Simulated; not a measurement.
A computed series for AlN: alloy series

Base system: AlN in the zinc blende structure (space group F-43m, No. 216; a = 4.370 Å).

The other end (x = 1) is GaN in the zinc blende structure (space group F-43m, No. 216): 11.37 Å³/atom, gap 2.17 eV; this end may not be an ambient phase.

Ga replaces a fraction x of Al; each row is one arrangement (x, atoms in the cell, starting space group or random), fully relaxed.

Level of theory: r2SCAN (plane waves to 500 eV, PAW, scalar-relativistic without spin-orbit coupling).

| Ga fraction x | band gap (eV) |
|---|---|
| 0 | 3.94 |
| 0.667 (I-4m2, 6 atoms) | ? |
| 0.75 (R3m, 8 atoms) | 2.62 |
| 0.75 (Cm, 8 atoms) | 2.72 |
| 1 | 2.17 |

### Question
Fit E_g(x) = (1 − x) E_g(0) + x E_g(1) − b x(1 − x) with the ends held to the rows shown and predict the withheld row.

### Answer
Least squares on the printed values gives b = -0.31 eV (largest residual 0.05 eV). This predicts 2.83 eV, against 2.76 eV from the straight line alone, and the run gives 2.93 eV, 0.10 higher than the fit.

This b is not the bowing of a single band edge: zinc blende AlN has an indirect gap (Γ to X) and zinc blende GaN a direct one at Γ, so one parabola between them mixes two conduction-band edges. It is also poorly fixed, since both fitted rows lie at x = 0.75 and differ by 0.10 eV through their ordering alone.

Each cell is one ordered arrangement of few atoms, which overstates ordering effects compared with a random alloy. Stability against distortions was not tested. This is not the structure that AlN has at room temperature and ambient pressure. This is not the structure that GaN has at room temperature and ambient pressure.

The program is a code for electronic structure.
